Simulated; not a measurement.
This input is the reference run, AgCl in the rock salt structure (space group Fm-3m, No. 225), computed with plane-wave PAW DFT at the PBE level (420 eV), no spin-orbit coupling:

Input:
```yaml
crystal:
  lattice:
    - [0, 2.8057483571, 2.8057483571]
    - [2.8057483571, 0, 2.8057483571]
    - [2.8057483571, 2.8057483571, 0]
  atoms:
    - { symbol: Cl, position: [0, 0, 0] }
    - { symbol: Ag, position: [0.5, 0.5, 0.5] }
basis: { ecutwfc: 420, ecutrho_ratio: 4, xc_grid: 2, fft_grid_basis: typed }
kpoints: { mp_grid: { grid: [10, 10, 10] } }
hamiltonian:
  xc: pbe
  dispersion: none
  pseudopotentials: { kind: paw }
scf: { occupations: { method: fermi_dirac, width: 0.05 }, convergence: { dr2_threshold: 0.0000000002 } }
output: { forces: true, stress: true }
```

**Question.** Write the input for this change: a free-standing slab of 3 layers (6 atoms, 2 a layer) is cut normal to the z axis, with 15 Å of vacuum and the in-plane cell held at bulk.

**Answer.** 
Input:
```yaml
crystal:
  lattice:
    - [3.9679273792, 0, 0]
    - [0, 3.9679273792, 0]
    - [0, 0, 20.6114967142]
  atoms:
    - { symbol: Cl, position: [0.25, -0.25, 0.3638745941] }
    - { symbol: Ag, position: [0.75, 0.25, 0.3638745941] }
    - { symbol: Cl, position: [0.75, -0.75, 0.5] }
    - { symbol: Ag, position: [1.25, -0.25, 0.5] }
    - { symbol: Cl, position: [1.25, -1.25, 0.6361254059] }
    - { symbol: Ag, position: [1.75, -0.75, 0.6361254059] }
basis: { ecutwfc: 420, ecutrho_ratio: 4, xc_grid: 2, fft_grid_basis: typed }
kpoints: { mp_grid: { grid: [8, 8, 1] } }
hamiltonian:
  xc: pbe
  dispersion: none
  pseudopotentials: { kind: paw }
scf: { occupations: { method: fermi_dirac, width: 0.05 }, convergence: { dr2_threshold: 0.0000000006 } }
relax: { f_tol: 0.01, max_steps: 50 }
output: { forces: true, stress: true }
checkpoint: { write: state.ck, write_every: 1000 }
```
This is the input that was run; other choices of cell and start would serve too.

Whether these cells are dynamically stable was not tested.
